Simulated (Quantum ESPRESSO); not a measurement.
Worked example: self-consistent single point of fcc Cu with every second close-packed plane removed (1 atom in the cell) in Quantum ESPRESSO.

Computed with PBE, SSSP 1.1.2 efficiency (PBE) pseudopotentials (plane waves; Quantum ESPRESSO 7.5).

The change in words: 2 x 1 x 1 supercell, one Cu atom taken out (repeated periodically, this empties every second close-packed plane and leaves no isolated vacancy), nothing relaxed; K_POINTS: automatic 16 16 16 0 0 0 → automatic 8 16 16 0 0 0. Reference geometry:
```
Cu
1.0
    0.00000     1.81042     1.81042
    1.81042     0.00000     1.81042
    1.81042     1.81042     0.00000
Cu
1
Direct
  0.00000   0.00000   0.00000
```

Reference input (self-consistent single point, DFT, PBE, plane waves, SSSP 1.1.2 efficiency (PBE) pseudopotentials): ecutwfc = 50 Ry; ecutrho = 400 Ry; occupations = smearing; smearing = gauss; degauss = 0.0073499 Ry; potentials = {Cu: Cu_pbe_v1.2.uspp.F.UPF}; K_POINTS = automatic 16 16 16 0 0 0; conv_thr = 1e-10 Ry. This run's input differs from it in these lines:

```diff
@@ -23,3 +23,3 @@
 CELL_PARAMETERS angstrom
-   0.0000000000     1.8104150000     1.8104150000
+   0.0000000000     3.6208300000     3.6208300000
    1.8104150000     0.0000000000     1.8104150000
@@ -27,5 +27,5 @@
 ATOMIC_POSITIONS angstrom
-Cu    0.0000000000    0.0000000000    0.0000000000
+Cu    0.0000000000    1.8104150000    1.8104150000
 K_POINTS automatic
-16 16 16  0 0 0
+8 16 16  0 0 0
```

Output (repeated stretches shortened):

```
     Self-consistent Calculation

     iteration #  1     ecut=    50.00 Ry     beta= 0.70

     total energy              =    -397.16151152 Ry
     estimated scf accuracy    <       9.28031418 Ry

     iteration #  2     ecut=    50.00 Ry     beta= 0.70

     total energy              =    -402.92512379 Ry
     estimated scf accuracy    <      19.64797950 Ry

     iteration #  3     ecut=    50.00 Ry     beta= 0.70

     total energy              =    -403.84997195 Ry
     estimated scf accuracy    <       2.87834927 Ry

   [... 19 blocks of this kind left out ...]

     iteration # 23     ecut=    50.00 Ry     beta= 0.70

     total energy              =    -403.72816478 Ry
     estimated scf accuracy    <          2.8E-10 Ry

     iteration # 24     ecut=    50.00 Ry     beta= 0.70
     End of self-consistent calculation

     Number of k-points >= 100: set verbosity='high' to print the bands.

     the Fermi energy is     5.5769 ev

!    total energy              =    -403.72816478 Ry
     estimated scf accuracy    <          1.0E-10 Ry
     smearing contrib. (-TS)   =      -0.00003349 Ry
     internal energy E=F+TS    =    -403.72813129 Ry

     convergence has been achieved in  24 iterations

     Forces acting on atoms (cartesian axes, Ry/au):

     atom    1 type  1   force =     0.00000000    0.00000000    0.00000000

     Total force =     0.000000     Total SCF correction =     0.000000

          total   stress  (Ry/bohr**3)                   (kbar)     P=      -74.54
  -0.00050672  -0.00018339  -0.00018339          -74.54      -26.98      -26.98
  -0.00018339  -0.00050672   0.00018339          -26.98      -74.54       26.98
  -0.00018339   0.00018339  -0.00050672          -26.98       26.98      -74.54

   JOB DONE.
```

The run converged in 24 iterations. Against the reference run the free energy rises by 759 meV/atom. This is the cost of separating the crystal into spaced close-packed layers, not a vacancy formation energy.

The starting cell has typed, rounded lattice constants, without a prior relaxation at this level. Its lattice was rescaled by up to half a per cent. Spin polarisation is off.

Cost on one core of a shared machine: roughly 2 min.
